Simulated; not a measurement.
A structure of SrSi (CrB type start, 32-atom cell) (held in this type by symmetry, stable or not) off equilibrium:

```
CELL_PARAMETERS angstrom
     -7.24319    -5.65952     4.05582
      2.41439    -5.65952     8.11164
     -2.41439     5.65952     8.11164
ATOMIC_POSITIONS crystal
  Sr 0.18065 0.41331 0.87137
  Sr 0.18065 0.66331 0.12137
  Sr 0.18065 0.91331 0.37137
  Sr 0.18065 0.16331 0.62137
  Sr 0.68065 0.28831 0.24637
  Sr 0.68065 0.53831 0.49637
  Sr 0.68065 0.78831 0.74637
  Sr 0.68065 0.03831 0.99637
  Sr 0.31935 0.46169 0.50363
  Sr 0.31935 0.71169 0.75363
  Sr 0.31935 0.96169 0.00363
  Sr 0.31935 0.21169 0.25363
  Sr 0.81935 0.33669 0.87863
  Sr 0.81935 0.58669 0.12863
  Sr 0.81935 0.83669 0.37863
  Sr 0.81935 0.08669 0.62863
  Si 0.03186 0.22732 0.13175
  Si 0.03186 0.47732 0.38175
  Si 0.03186 0.72732 0.63175
  Si 0.03186 0.97732 0.88175
  Si 0.53186 0.10232 0.50675
  Si 0.53186 0.35232 0.75675
  Si 0.53185 0.60232 0.00675
  Si 0.53185 0.85232 0.25675
  Si 0.46815 0.64768 0.24325
  Si 0.46815 0.89768 0.49325
  Si 0.46814 0.14768 0.74325
  Si 0.46814 0.39768 0.99325
  Si 0.96815 0.52268 0.61825
  Si 0.96815 0.77268 0.86825
  Si 0.96815 0.02268 0.11825
  Si 0.96815 0.27268 0.36825
```

Level of theory: PBE (plane waves to 420 eV, PAW). Spin–orbit coupling is left out. Its k-point mesh 4×4×3, Fermi–Dirac width 0.05 eV.

Q: What forces act on the atoms (eV/Å, in the order given), and what is the pressure?

A: 
| atom | Fx | Fy | Fz |
|---|---|---|---|
| Sr1 | -0.001 | 0.040 | 0.001 |
| Sr2 | -0.001 | 0.040 | 0.001 |
| Sr3 | -0.001 | 0.040 | 0.001 |
| Sr4 | -0.001 | 0.040 | 0.001 |
| Sr5 | -0.001 | 0.040 | 0.001 |
| Sr6 | -0.001 | 0.040 | 0.001 |
| Sr7 | -0.001 | 0.040 | 0.001 |
| Sr8 | -0.001 | 0.040 | 0.001 |
| Sr9 | 0.001 | -0.040 | -0.001 |
| Sr10 | 0.001 | -0.040 | -0.001 |
| Sr11 | 0.001 | -0.040 | -0.001 |
| Sr12 | 0.001 | -0.040 | -0.001 |
| Sr13 | 0.001 | -0.040 | -0.001 |
| Sr14 | 0.001 | -0.040 | -0.001 |
| Sr15 | 0.001 | -0.040 | -0.001 |
| Sr16 | 0.001 | -0.040 | -0.001 |
| Si17 | 0.000 | -0.066 | 0.000 |
| Si18 | 0.000 | -0.066 | 0.000 |
| Si19 | 0.000 | -0.066 | 0.000 |
| Si20 | 0.000 | -0.066 | 0.000 |
| Si21 | 0.000 | -0.066 | 0.000 |
| Si22 | 0.000 | -0.066 | 0.000 |
| Si23 | 0.000 | -0.066 | 0.000 |
| Si24 | 0.000 | -0.066 | 0.000 |
| Si25 | 0.000 | 0.066 | 0.000 |
| Si26 | 0.000 | 0.066 | 0.000 |
| Si27 | 0.000 | 0.066 | 0.000 |
| Si28 | 0.000 | 0.066 | 0.000 |
| Si29 | 0.000 | 0.066 | 0.000 |
| Si30 | 0.000 | 0.066 | 0.000 |
| Si31 | 0.000 | 0.066 | 0.000 |
| Si32 | 0.000 | 0.066 | 0.000 |

Pressure: 0.06 GPa.
